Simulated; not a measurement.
## Migration barriers: interstitial O in rutile TiO2, charge state -2

System: interstitial O in rutile TiO2 (charge state -2). Calculation: PBE, PAW (plane waves to 420 eV).

72-site cell at the relaxed PBE lattice, one k-point at (0.250, 0.250, 0.250), smearing 0.01 eV, spin-restricted, no finite-size correction. No zero-point or tunnelling terms. The charge state is imposed; whether it is stable for some Fermi level was not computed. Sites that were not tried may lie lower.

Barriers: single points on a 2×2×2 k-point mesh shifted by half a step at the bands' geometries.

| Route | Start site over the lowest site run (eV) | Hop (Å) | Forward barrier (eV) | Backward barrier (eV) | Neighbours at the start | Neighbours at the saddle | Saddle order | Forward, on the band's own sampling (eV) |
|---|---|---|---|---|---|---|---|---|
| a concerted move, in which O travels most | 0.00 | 1.09 | 0.51 | 0.16 | O at 2.12, 2 O at 2.31, O at 2.49, 2 O at 2.61, O at 2.65; Ti at 2.04, 2 Ti at 2.07, Ti at 2.12 Å | 2 O at 2.20, O at 2.35, O at 2.37; Ti at 1.94, Ti at 1.96, Ti at 2.03 Å | not checked | 0.51 |
| a concerted move, in which O travels most | 0.00 | 2.21 | 1.03 | 1.03 | O at 2.12, 2 O at 2.31, O at 2.49, 2 O at 2.61; Ti at 2.03, 2 Ti at 2.07, Ti at 2.12 Å | 2 O at 2.06, 2 O at 2.20; Ti at 1.88, 2 Ti at 1.90 Å | not checked | 1.07 |

Paths come from nudged elastic bands with a climbing image.   A further band (a concerted move, in which O travels most, 1.58 Å) gave 0.14 eV forward on its own sampling, 0.51 eV above the lowest site run, but the program raised a doubt about an end point of the band, so it is not taken as a result.
